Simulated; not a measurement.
Consider K3MoF6 (space group Fm-3m, No. 225; a = 8.980 Å; ferromagnetic; a cell from a computed database, its experimental status unchecked).

The values are results of PBEsol, PAW, 420 eV (scalar-relativistic without spin-orbit coupling), earlier PAW set, not measurements.

For the base:

* **Density**: 3.00 g/cm³
* **Smallest direct gap**: 1.44 eV

It is then changed as follows: every Mo is replaced by W; the structure is relaxed again.

Problem. What happens to the density?

Solution. The density rises by 0.78 g/cm³ (3.00 g/cm³ → 3.78 g/cm³).

Problem. What happens to the smallest direct gap?

Solution. The smallest direct gap drops by 0.954 eV (1.44 eV → 0.48 eV).

Other magnetic orders, which the real material may have, were not ruled out. Spin-orbit coupling, missing from the scalar runs, can matter with W. Stability against distortions was not tested.
